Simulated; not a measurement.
Migration barriers: Se vacancy in Li2Se (Fm-3m), charge state +2

Defect migration in Li2Se (Fm-3m): Se vacancy, charge state +2. All values below come from PBE, PAW (plane waves to 420 eV).

Settings: 96 host sites, the relaxed PBE lattice, the Γ point alone, smearing 0.01 eV, spin-restricted, no image-charge correction. Static, classical nuclei. The charge state is imposed; whether it is stable for some Fermi level was not computed. Forms of the defect that were not tried may lie lower.

Barriers: single points on a 2×2×2 k-point mesh shifted by half a step at the bands' geometries.

```json
[
 {"Route": "a nearby Se atom hops onto the vacant site", "Start site over the lowest site run (eV)": "0.00", "Hop (Å)": "4.22", "Forward barrier (eV)": "1.85", "Backward barrier (eV)": "1.85", "Neighbours at the start": "2 Li at 2.48, 6 Li at 2.63 Å", "Neighbours at the saddle": "2 Li at 2.28, 2 Li at 2.77, 2 Li at 2.80 Å", "Saddle order": "not checked, on a symmetry element", "Forward, on the band's own sampling (eV)": "1.80"}
]
```

Paths come from nudged elastic bands with a climbing image.  A band can be held on a symmetry element, so unchecked saddle points there may be too high.

The whole set of runs took around 1.2 core-hours (rough).
